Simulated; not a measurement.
# Response to strain in CdS

Base system: CdS in the zinc blende structure (space group F-43m, No. 216; a = 5.927 Å). Axes: x, y, z lie along the cube axes.

Strains are applied to the cell and any free atomic positions relax.

All numbers come from plane-wave PAW DFT at the PBE level (unnamed code 420 eV), no spin-orbit coupling.

Notes on the quantities. energy relative to the base: free energy F.

| uniaxial strain ε_zz (%) | energy relative to the base (meV/atom) |
|---|---|
| 0 | 0.0 |
| 0.5 | 0.1 |
| 1 | 0.5 |
| 1.5 | 1.2 |
| 2 | ? |
| 2.5 | 3.3 |
| 3 | 4.8 |

Task: Fit ΔE = Aε² + Bε³ (ε in %) to the rows shown and predict the withheld row.

Result: Least squares on the printed values gives A = 0.512 and B = 0.0071 meV/atom (largest residual 0.0 meV/atom); this predicts 2.1 meV/atom, and the run gives 2.1 meV/atom, in agreement.

No phonon test of stability was made.
